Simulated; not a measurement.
A structure of CrO2 (0 0 1) on rock-salt MgO (0 0 1) (film strained to the substrate, started from cuts of the bulks and a machine-learned relaxation; started ferromagnetic) off equilibrium:

```xyz
56
Lattice="4.2536 0.0000 0.0525 -0.0001 4.2536 0.0263 1.4481 1.6107 30.9104" Properties=species:S:1:pos:R:3 pbc="T T T"
Mg     4.4807     4.0173     3.4798
Mg     2.3687     1.9053     3.4406
Mg     2.3549     4.0668     1.3157
Mg     4.5359     1.8859     1.3368
Mg     4.4411     3.9978     7.7545
Mg     2.3153     1.8720     7.7151
Mg     2.3367     4.0131     5.5936
Mg     4.4675     1.8823     5.6072
Mg     4.3940     3.9751    12.0242
Mg     2.2661     1.8470    11.9850
Mg     2.2904     3.9858     9.8627
Mg     4.4172     1.8591     9.8759
Mg     4.3556     3.9618    16.3197
Mg     2.2075     1.8219    16.2528
Mg     2.2452     3.9625    14.1405
Mg     4.3678     1.8388    14.1530
O      2.3540     4.0313     3.4856
O      4.4945     1.8909     3.4970
O      4.4876     4.0158     1.3775
O      2.4036     1.9320     1.3327
O      2.3141     3.9986     7.7346
O      4.4418     1.8708     7.7478
O      4.4632     4.0091     5.6347
O      2.3403     1.8862     5.5956
O      2.2675     3.9739    11.9827
O      4.3933     1.8486    11.9956
O      4.4175     3.9860     9.8851
O      2.2907     1.8591     9.8459
O      2.2255     3.9485    16.2321
O      4.3423     1.8291    16.2481
O      4.3719     3.9660    14.1270
O      2.2422     1.8355    14.0928
Cr     3.0705     2.6845    19.3679
Cr     4.9753     4.6000    20.7525
O      3.7317     1.7008    20.6839
O      2.0644     3.3424    20.6692
O      2.1421     6.0217    18.4314
O      4.2405     3.8684    19.0248
Cr     2.8575     2.4937    22.2810
Cr     4.9859     4.6294    23.7454
O      3.6851     1.6720    23.7429
O      2.0202     3.3208    23.7333
O      1.5746     5.4520    22.1868
O      4.1611     3.8048    22.2098
Cr     2.8363     2.4880    25.2884
Cr     4.9474     4.6031    26.7019
O      3.6509     5.9031    26.8292
O      1.9858     3.3028    26.7931
O      1.5419     5.4412    25.2324
O      4.1299     3.7886    25.2534
Cr     2.8040     2.4619    28.3632
Cr     4.9109     4.5847    29.5592
O      3.7544     5.7471    30.0358
O      1.8073     3.4360    30.0104
O      1.5092     5.4216    28.2431
O      4.0938     3.7650    28.2633
```
Starting moments (μB, in the order of the record's atoms Mg Mg Mg Mg Mg Mg Mg Mg Mg Mg Mg Mg Mg Mg Mg Mg O O O O O O O O O O O O O O O O Cr Cr O O O O Cr Cr O O O O Cr Cr O O O O Cr Cr O O O O): 0.0 0.0 0.0 0.0 0.0 0.0 0.0 0.0 0.0 0.0 0.0 0.0 0.0 0.0 0.0 0.0 0.0 0.0 0.0 0.0 0.0 0.0 0.0 0.0 0.0 0.0 0.0 0.0 0.0 0.0 0.0 0.0 2.0 2.0 0.0 0.0 0.0 0.0 2.0 2.0 0.0 0.0 0.0 0.0 2.0 2.0 0.0 0.0 0.0 0.0 2.0 2.0 0.0 0.0 0.0 0.0.

Calculation: PBE (plane waves to 420 eV, PAW). No spin–orbit coupling. Its k-point mesh 6×6×1, Fermi–Dirac width 0.05 eV.

### Question
What forces act on the atoms (eV/Å, in the order given), and what is the pressure?

### Answer
```
atom      Fx      Fy      Fz
----  ------  ------  ------
Mg1   -0.005  -0.001   0.089
Mg2   -0.002   0.002   0.084
Mg3    0.005  -0.007   0.033
Mg4    0.007  -0.011   0.001
Mg5   -0.002   0.000   0.021
Mg6   -0.001   0.000   0.021
Mg7   -0.003   0.001   0.044
Mg8   -0.004   0.001   0.039
Mg9    0.001   0.000  -0.033
Mg10   0.002   0.004  -0.031
Mg11   0.001   0.002  -0.003
Mg12   0.002   0.002  -0.005
Mg13  -0.011   0.007  -0.147
Mg14   0.020  -0.045   0.002
Mg15   0.002   0.001  -0.077
Mg16   0.000   0.002  -0.067
O17   -0.002   0.001  -0.095
O18    0.000   0.000  -0.072
O19   -0.039  -0.032  -0.061
O20    0.046   0.056  -0.055
O21    0.000   0.002  -0.026
O22    0.001   0.002  -0.026
O23    0.000   0.002  -0.040
O24   -0.002   0.000  -0.044
O25   -0.002   0.005   0.029
O26    0.001  -0.003   0.031
O27   -0.001   0.001   0.002
O28    0.000   0.002   0.002
O29    0.001  -0.008   0.047
O30   -0.024   0.039   0.034
O31    0.003  -0.006   0.123
O32   -0.004   0.008   0.025
Cr33  -0.054   0.010  -0.125
Cr34  -0.031  -0.027  -0.269
O35   -0.061   0.074  -0.021
O36    0.109  -0.038   0.006
O37   -0.018  -0.063   0.033
O38    0.068   0.053   0.094
Cr39  -0.028  -0.046  -0.032
Cr40  -0.001   0.002  -0.012
O41   -0.002  -0.002   0.029
O42    0.009   0.003   0.034
O43    0.013   0.021   0.052
O44    0.010  -0.001   0.035
Cr45   0.005   0.004   0.064
Cr46  -0.005   0.000   0.077
O47    0.005  -0.012  -0.013
O48    0.000   0.005  -0.013
O49    0.011   0.004  -0.069
O50   -0.005  -0.018  -0.051
Cr51  -0.025   0.025   0.435
Cr52  -0.023   0.024   0.359
O53   -0.149   0.146  -0.107
O54    0.182  -0.188  -0.129
O55   -0.050  -0.042  -0.120
O56    0.050   0.038  -0.105
```

Pressure: 3.89 GPa.
